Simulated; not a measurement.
## AlAs, alloy series

The parent structure is AlAs in the zinc blende structure (space group F-43m, No. 216; a = 5.675 Å).

The other end (x = 1) is AlGa in the zinc blende structure (space group F-43m, No. 216; a hypothetical phase, not in the database extracts checked): 24.83 Å³/atom, gap zero; this end may not be an ambient phase.

Ga replaces a fraction x of As; each row is one arrangement (x, atoms in the cell, starting space group or random), fully relaxed.

Calculations: PBEsol/PAW, no SOC.

Notes on the quantities. mixing energy: to 0.01 eV only: unlike meshes or grids; against an end that may be hypothetical.

| change | volume per atom | mixing energy |
|---|---|---|
| base | 22.84 Å³ | – |
| x(Ga) = 0.333, 6 atoms, P3m1 | 23.46 Å³ | 0.00 eV/atom |
| x(Ga) = 0.5, 8 atoms, Cm | … | -0.08 eV/atom |
| x(Ga) = 0.5, 8 atoms, R3m | … | -0.03 eV/atom |
| x(Ga) = 0.667, 6 atoms, P3m1 | 22.60 Å³ | -0.07 eV/atom |
| x(Ga) = 0.667, 6 atoms, I-4m2 | … | -0.08 eV/atom |

Task: Some entries are withheld; estimate them.

Result: 
- x(Ga) = 0.5, 8 atoms, Cm, volume per atom: 21.94 Å³
- x(Ga) = 0.5, 8 atoms, R3m, volume per atom: 23.35 Å³
- x(Ga) = 0.667, 6 atoms, I-4m2, volume per atom: 22.27 Å³

Each cell is one ordered arrangement of few atoms, which overstates ordering effects compared with a random alloy. No phonon test of stability was made. All final runs are without spin polarisation. Under x(Ga) = 0.5, 8 atoms, R3m, x(Ga) = 0.667, 6 atoms, P3m1 and x(Ga) = 0.667, 6 atoms, I-4m2 the cell changed shape so far that it is another structure.
